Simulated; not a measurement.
rock salt KCl, (110) cell, strained to NaI (held in plane at the lattice of NaI): strain +2.35 and +2.35 % in plane, -1.65 % along the normal after relaxing.

```
CELL_PARAMETERS angstrom
      4.61741     0.00000     0.00000
      0.00000     6.53000     0.00000
      0.00000     0.00000     4.43710
ATOMIC_POSITIONS crystal
  K  0.00000 0.00000 0.00000
  Cl 0.00000 0.50000 0.00000
  K  0.50000 0.50000 0.50000
  Cl 0.50000 0.00000 0.50000
```

Values marked by level come from PBE (plane waves to 420 eV, PAW); r2SCAN (plane waves to 500 eV, PAW); PBE with spin-orbit coupling (plane waves to 420 eV, PAW); HSE06 (plane waves to 420 eV, PAW). Geometries and values that name no level are of the first. Values not marked SOC have no spin–orbit coupling; PBE gaps are too small against experiment. Its k-point mesh 7×5×7, Fermi–Dirac width 0.01 eV. HSE06 ran on meshes of its own (4×3×5); its edges and gaps are taken over the mesh and over extra points off it, mostly where PBE has its edges.

All levels ran on one geometry.

```tsv
level	mesh	gap (eV)	valence edge over the mean potential (eV)	conduction edge (eV)
PBE	7×5×7	4.90	-1.78	3.12
r2SCAN	7×5×7	5.54	-2.19	3.34
HSE06	4×3×5	6.20	-2.76	3.43
PBE+SOC	7×5×7	4.88	-1.75	3.12
```
